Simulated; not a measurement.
Start from ZnS in the zinc blende structure (space group F-43m, No. 216; a = 5.443 Å). Axes: x, y, z lie along the cube axes.

Method: Kohn–Sham DFT with the PBE functional, run with PAW and 420 eV plane waves, spin-orbit coupling left out.

Before the change:

| Item | Value |
|---|---|
| Band gap | 2.02 eV |
| Pressure | 0.01 GPa |
| Electron mass | 0.17 mₑ (at Γ) |

It is then changed as follows: uniaxial strain ε_zz = +0.57 %, all other strain components held at zero, atoms relaxed at fixed cell.

### Question
Predict the new band gap, pressure and electron mass.

### Answer
The band gap drops by 0.031 eV, from 2.02 eV to 1.98 eV; the pressure (mean of the normal stresses, compression positive) falls by 0.391 GPa, from 0.01 GPa to -0.39 GPa; the electron mass remains 0.17 mₑ (at Γ).

Masses are band curvatures over ±0.01 Å⁻¹ around the edge. Gaps are read on the SCF mesh and a high-symmetry path. Whether these cells are dynamically stable was not tested.
